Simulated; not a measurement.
## PBE against r2SCAN: NbN, Nb → V

Take NbN in the rock salt structure (space group Fm-3m, No. 225; a = 4.421 Å) as the base.

(Cell as relaxed with PBE.)

Levels (PAW): PBE (420 eV, no SOC); r2SCAN (500 eV, no spin-orbit coupling).

Each level relaxes its own structure.

```csv
base,PBE,r2SCAN
volume per atom,10.80 Å³,10.73 Å³
lattice parameter a,4.421 Å,4.411 Å
band gap,zero,zero
```

Modification: full substitution Nb → V, then cell and atoms are relaxed.

```
quantity             PBE   r2SCAN
---------------  -------  -------
volume per atom  8.72 Å³  8.63 Å³
band gap            zero     zero
```

PBE's volume per atom lies 0.09 Å³ above r2SCAN's (1.0 %); the two agree on the band gap. Neither level is exact; r2SCAN is the comparison here, not a measurement.

Real NbN and VN are superconductors without magnetic order, so the moment that r2SCAN gives VN is a miss of the functional. Stability against distortions was not tested. For VN, the seeded moment vanished with PBE, while r2SCAN kept a small ferromagnetic one (0.36 μB per formula unit), so the two volumes belong to different magnetic states. Spin-polarised in the final run: r2SCAN VN; the other runs are not.
